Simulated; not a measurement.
Predicting one run from its neighbours: the energy against the cutoff, Be (P-3m1, 2 atoms in the cell)

```
Be
1.0
    1.13928    -1.97328     0.00000
    1.13928     1.97328     0.00000
    0.00000     0.00000     3.56210
Be
2
Direct
  0.33333   0.66667   0.26404
  0.66667   0.33333   0.75000
```

Level of theory: PBE (plane waves, PAW).

Base settings: basis.ecutwfc = 420 eV; kpoints.mp_grid.grid = 16 16 9; hamiltonian.xc = pbe; hamiltonian.pseudopotentials = {kind: paw} (the program's default PAW files); scf.occupations.method = fermi_dirac; scf.occupations.width = 0.1 eV.

The last step of the ladder, which sets the zero, is basis.ecutwfc = 1010 eV.

The starting cell has typed, rounded lattice constants, without a prior relaxation at this level. Its lattice was rescaled by up to half a per cent. One atom was moved a little off its site on purpose.

An empirical form for the window shown: the miss falls exponentially with the largest wave vector, which goes as √cutoff: ln(ΔF) = a + b·√cutoff.

| basis.ecutwfc | √cutoff (√eV) | F less the last step's (meV/atom) | ln of it |
|---|---|---|---|
| 145 eV | 12.042 | 212.47 | 5.359 |
| 170 eV | 13.038 | 132.08 | 4.883 |
| 190 eV | 13.784 | ? | ? |
| 210 eV | 14.491 | 64.82 | 4.172 |
| 230 eV | 15.166 | 41.87 | 3.735 |

Q: Fit the line to the 4 rows given and predict the withheld one.

A: Means: x̄ = 13.684, ȳ = 4.5373. Σ(x − x̄)(y − ȳ) = -3.056 and Σ(x − x̄)² = 5.961, so b = -0.5127 and a = ȳ − b·x̄ = 11.553; ΔF halves for each 1.35 in √cutoff. The largest residual of the fitted rows is 0.049. At x = 13.784 the line gives 4.486, that is 88.8 meV/atom. The run gave 94.10 meV/atom, a miss of 5.30 meV/atom (6 %). The table is a window of a longer ladder. The rows were chosen because the form fits them, the withheld one included, so this shows the method and is no test of the form.

Left out of this page: 10 runs of the series outside the window shown, repeating another row's setting, or not comparable.

Keys are those of the program.
